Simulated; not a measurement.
The parent structure is YN in the rock salt structure (space group Fm-3m, No. 225).

```xyz
2
Lattice="0.0000 2.4478 2.4478 2.4478 0.0000 2.4478 2.4478 2.4478 0.0000" Properties=species:S:1:pos:R:3 pbc="T T T"
Y      0.0000     0.0000     0.0000
N      2.4478     2.4478     2.4478
```

Cartesian axes are those of the cell as printed.

All numbers come from r2SCAN (PAW; 500 eV plane waves; spin-orbit coupling left out).

Base values:

The smallest direct gap is 0.98 eV. The band gap is 0.58 eV.

The change: uniaxial strain ε_zz = −1.00 %, all other strain components held at zero, atoms relaxed at fixed cell.

### Question
Predict the new smallest direct gap.

### Answer
The smallest direct gap falls by 0.05 eV, from 0.98 eV to 0.93 eV.

### Question
Predict the new energy relative to the base.

### Answer
The energy goes up by 1.6 meV/atom.

### Question
Predict the new band gap.

### Answer
The band gap decreases by 0.07 eV, from 0.58 eV to 0.51 eV.

No phonon test of stability was made.
